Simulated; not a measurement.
Consider a 20-atom cell of (Sb,Bi)2Se3 started in the stibnite structure, site fractions Sb 0.250, Bi 0.750, short-range order -0.07 in the first shell of the mixed sites (0 is random, a negative value favours unlike neighbours), space group Pmn2_1 at the end, an ordered arrangement that its symmetry holds. Its start:

```xyz
20
Lattice="0.0000 4.1044 0.0000 0.0000 0.0000 11.6365 12.2677 0.0000 0.0000" Properties=species:S:1:pos:R:3 pbc="T T T"
Bi     1.7214     3.0783     0.4432
Sb    10.5463     1.0261    11.1933
Bi     4.4124     1.0261     6.2615
Sb     7.8552     3.0783     5.3750
Bi     0.4148     1.0261     3.8353
Bi    11.8529     3.0783     7.8012
Bi     5.7191     3.0783     9.6535
Bi     6.5486     1.0261     1.9830
Se    11.6341     3.0783     1.4840
Se     0.6336     1.0261    10.1525
Se     6.7675     1.0261     7.3022
Se     5.5002     3.0783     4.3342
Se     2.5189     1.0261     2.2354
Se     9.7488     3.0783     9.4011
Se     3.6149     3.0783     8.0536
Se     8.6528     1.0261     3.5829
Se     7.6961     3.0783     0.6295
Se     4.5716     1.0261    11.0070
Se    10.7054     1.0261     6.4478
Se     1.5623     3.0783     5.1887
```

Levels used, each named beside its values: PBE+D3(BJ) (plane waves to 420 eV, PAW); PBE+D3(BJ) with spin-orbit coupling (plane waves to 420 eV, PAW). Geometries and values that name no level are of the first. Values not marked SOC have no spin–orbit coupling. Its k-point mesh 6×2×2, Fermi–Dirac width 0.01 eV.

**Question.** Predict the alloy's volume, bond lengths and gap.

**Answer.** 
| Quantity | Value |
|---|---|
| volume per atom | 27.20 Å³ |
| Bi–Se bonds | 2.961 Å on average, from 2.762 to 3.163 (34) |
| Sb–Se bonds | 2.872 Å on average, from 2.639 to 3.076 (10) |
| check of the structure type | not passed: over a tenth of the atoms count other neighbours than the ideal type within 1.2 times their shortest bond (scaled by covalent radii), so no mixing enthalpy is given |
| PBE gap over the mesh and listed points off it | 0.80 eV |
| PBE+SOC gap over the mesh and listed points off it | 0.53 eV |
